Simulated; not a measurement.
**A computed series for Cs2AgBiBr6: element substitutions**

Base system: Cs2AgBiBr6 (space group Fm-3m, No. 225).

```yaml
crystal:
  lattice:
    - [0.00000, 5.59313, 5.59313]
    - [5.59313, 0.00000, 5.59313]
    - [5.59313, 5.59313, 0.00000]
  atoms:
    - { symbol: Cs, position: [0.25000, 0.25000, 0.25000] }
    - { symbol: Cs, position: [0.75000, 0.75000, 0.75000] }
    - { symbol: Ag, position: [0.50000, 0.50000, 0.50000] }
    - { symbol: Bi, position: [0.00000, 0.00000, 0.00000] }
    - { symbol: Br, position: [0.74605, 0.25395, 0.25395] }
    - { symbol: Br, position: [0.25395, 0.74605, 0.74605] }
    - { symbol: Br, position: [0.25395, 0.74605, 0.25395] }
    - { symbol: Br, position: [0.74605, 0.25395, 0.74605] }
    - { symbol: Br, position: [0.25395, 0.25395, 0.74605] }
    - { symbol: Br, position: [0.74605, 0.74605, 0.25395] }
```

Each row replaces one element on all its sites; cell and atoms are relaxed.

Computed with an electronic-structure code, PBEsol, PAW, cutoff 420 eV, no spin-orbit coupling.

```
case        density  shortest interatomic distance
-------  ----------  -----------------------------
base     5.04 g/cm³                        2.752 Å
Ag → Au  5.48 g/cm³                              …
Cs → Li           …                              …
Ag → H   5.15 g/cm³                        2.535 Å
```

**Question.** What belongs in the blanks?

**Answer.** 
- Ag → Au, shortest interatomic distance: 2.737 Å
- Cs → Li, density: 3.99 g/cm³
- Cs → Li, shortest interatomic distance: 2.708 Å

Stability against distortions was not tested. As relaxed here, Li2AgBiBr6 and Cs2BiHBr6 are hypothetical phases, not in the database extracts checked. For Cs2BiAuBr6 in this form, whether it has been made was not checked. No Hubbard U is applied, and correlation can decide whether such a compound is a metal. All final runs are without spin polarisation.
